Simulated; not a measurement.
# A computed series for CdSe: response to strain

The reference is CdSe in the wurtzite structure (space group P6_3mc, No. 186; a = 4.2475 Å, c = 6.9410 Å). Axes: x lies along a and z along c of the hexagonal cell.

Strains are applied to the cell and any free atomic positions relax; under biaxial strain the out-of-plane vector relaxes too.

Method: LDA, PAW, 420 eV (without spin-orbit coupling).

Candidates:
(a) biaxial strain +1.20 %, plane normal [001], relaxed out of plane
(b) biaxial strain +2.40 %, plane normal [001], relaxed out of plane
(c) biaxial strain +3.00 %, plane normal [001], relaxed out of plane

Notes on the quantities. in-plane stress: mean in-plane stress (compression positive).

Question: Order them by in-plane stress, lowest first.

Answer: (c) biaxial strain +3.00 %, plane normal [001], relaxed out of plane (-2.6 GPa), (b) biaxial strain +2.40 %, plane normal [001], relaxed out of plane (-2.1 GPa), (a) biaxial strain +1.20 %, plane normal [001], relaxed out of plane (-1.1 GPa)

No phonon test of stability was made.
